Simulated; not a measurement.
BiOF (P4/nmm, No. 129)

The numbers are results of PBE+SOC (PAW), not measurements.

Run with plane-wave cutoff 520 eV, 10×10×6 k mesh (along the axes of the cell as run), Fermi–Dirac smearing 0.01 eV, PAW data made under PBE.

Cell (measured lattice):

```
CELL_PARAMETERS angstrom
      3.75600     0.00000     0.00000
      0.00000     3.75600     0.00000
      0.00000     0.00000     6.23400
ATOMIC_POSITIONS crystal
  Bi 0.00000 0.50000 0.20770
  Bi 0.50000 0.00000 0.79230
  F  0.00000 0.50000 0.65240
  F  0.50000 0.00000 0.34760
  O  0.00000 0.00000 0.00000
  O  0.50000 0.50000 0.00000
```

```
Quantity             Value
--------  ----------------
band gap  2.81 eV (direct)
Γ–Γ gap            3.89 eV
```

Note: cell and atoms aren't relaxed at this level (largest force component 0.40 eV/Å, pressure 3.4 GPa).

The program is a code for electronic structure.
